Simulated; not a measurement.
BN (F-43m), PBE, rigid bands: Condition of this run: functional PBE, cell relaxed with it. band gap 4.46 eV, N_c = 2.19e19 cm⁻³ and N_v = 8.95e19 cm⁻³ at 300 K, conductivity masses of 0.393 mₑ (electrons) and 0.700 mₑ (holes). Take k_BT = 0.02585 eV.

Problem. Find the intrinsic carrier density and the intrinsic Fermi level.

Solution. n_i = √(N_c N_v) exp(−E_g/2k_BT) = 4.43e19 × exp(−86.26) = 1.5e-18 cm⁻³. The level lies (k_BT/2) ln(N_v/N_c) = 18 meV from mid-gap (positive towards the conduction band). Each 0.1 eV added to the gap lowers n_i by a factor of 6.9.

Problem. A film of it is 5 nm thick. Estimate the confinement energies in an infinite well.

Solution. ħ²π²/(2m t²) = 0.376 eV·nm²/(m/mₑ × t²) gives 38.3 meV for electrons and 21.5 meV for holes, so the gap would widen to about 4.52 eV. Finite barriers and nonparabolic bands lower this, and with several valleys or bands the heaviest mass along the normal sets the lowest level, not this average.

Problem. What thermal injection velocity √(2k_BT/πm) limits a ballistic channel?

Solution. 8.58e6 cm/s for electrons and 6.43e6 cm/s for holes, a ratio of √(m_h/m_e) = 1.33, for dilute carriers.

Rigid, parabolic bands with the computed gap; masses take one relaxation time for all states. Spin-orbit coupling is left out.
